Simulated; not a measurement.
The reference is SiSe2 (space group Ibam, No. 72; a = 6.241 Å, b = 9.999 Å, c = 5.878 Å; made of chains). Axes: x, y, z lie along a, b, c of the conventional cell.

Structures relaxed with DFT with r2SCAN, PAW potentials and a 500 eV plane-wave cutoff, no spin-orbit coupling.

Base:

Simulated powder pattern, Cu Kα1, λ = 1.54056 Å (kinematic, ideal powder, no thermal factors, no anomalous dispersion; the 10 strongest lines at most, above 2 %, up to 2θ = 90°):

```json
[
 {"2θ (°)": "16.73", "I/Imax (%)": "30", "hkl": "(110)"},
 {"2θ (°)": "27.41", "I/Imax (%)": "100", "hkl": "(121)"},
 {"2θ (°)": "28.58", "I/Imax (%)": "10", "hkl": "(200)"},
 {"2θ (°)": "30.39", "I/Imax (%)": "14", "hkl": "(002)"},
 {"2θ (°)": "33.70", "I/Imax (%)": "9.3", "hkl": "(211)"},
 {"2θ (°)": "42.21", "I/Imax (%)": "17", "hkl": "(202)"},
 {"2θ (°)": "46.51", "I/Imax (%)": "13", "hkl": "(240)"},
 {"2θ (°)": "47.73", "I/Imax (%)": "16", "hkl": "(042)"},
 {"2θ (°)": "52.20", "I/Imax (%)": "16", "hkl": "(123)"},
 {"2θ (°)": "59.48", "I/Imax (%)": "11", "hkl": "(161)"}
]
```

After one change:

Simulated powder pattern, Cu Kα1, λ = 1.54056 Å (kinematic, ideal powder, no thermal factors, no anomalous dispersion; the 10 strongest lines at most, above 2 %, up to 2θ = 90°):

```tsv
2θ (°)	I/Imax (%)
16.95	27
27.66	100
28.95	11
30.38	14
42.46	18
47.14	13
48.09	16
50.52	9.1
52.32	16
60.25	11
```

Which change produced these results?
(A) strain tensor (xx, yy, zz, yz, xz, xy) = (+1.14, +0.56, +1.01, +0.93, +0.23, +0.10) %
(B) biaxial strain −1.25 %, plane normal [001], relaxed out of plane
(C) biaxial strain −4.58 %, plane normal [001], relaxed out of plane

B, biaxial strain −1.25 %, plane normal [001], relaxed out of plane. Its volume per atom is 29.82 Å³ against 30.56 Å³, and its space group is Ibam (No. 72).

A biaxial case was relaxed in a doubled cell and then solved in the primitive one. No phonon test of stability was made. All final runs are without spin polarisation. No dispersion term is included, though the crystal is made of layers, chains or molecules, so its spacings can come out too wide.
